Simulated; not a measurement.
**Se: tensor shear ε_xy = −0.41 %**

Base system: Se (space group P3_121, No. 152; a = 4.5066 Å, c = 4.9888 Å; made of chains). Axes: x lies along a and z along c of the hexagonal cell.

Perturbation: a pure shear with ε_xy = ε_yx = -0.0041; the atoms relax in the strained cell.

Calculations: r2SCAN/PAW, spin-orbit coupling left out, earlier PAW set. Settings: 9×9×7 k-points, 0.05 eV Fermi–Dirac smearing.

- Volume per atom = 29.25 Å³ (base 29.25 Å³)
- Space group = P1 (No. 1) (base P3_121 (No. 152))
- Shortest interatomic distance = 2.373 Å (base 2.373 Å)
- Energy relative to the base (free energy F) = 0.0 meV/atom
- Pressure (mean of the normal stresses, compression positive) = 0.0 kbar (base 0.0 kbar)
- Band gap = at most 1.49 eV (base 1.33 eV). The k-points sampled in the strained cell miss H, where the base has its conduction-band minimum, so the difference is no effect of the strain
- Band edges among the sampled k-points = R₂ → k = (1/3, 1/3, -0.429) in the run's primitive reciprocal basis
- Stress (xx, yy, zz, yz, xz, xy; compression positive) = (0.00, 0.00, 0.00, 0.00, 0.04, 0.03) GPa

Final structure:

```
CELL_PARAMETERS angstrom
      4.50658    -0.01848     0.00000
     -2.26929     3.91205     0.00000
      0.00000     0.00000     4.98884
ATOMIC_POSITIONS crystal
  Se 0.21730 0.00080 0.83357
  Se 0.00040 0.21649 0.16655
  Se 0.78231 0.78271 0.49989
```

Stability against distortions was not tested. No dispersion term is included, though the crystal is made of layers, chains or molecules, so its spacings can come out too wide. Labels are those of the standard path for the cell's own space group.
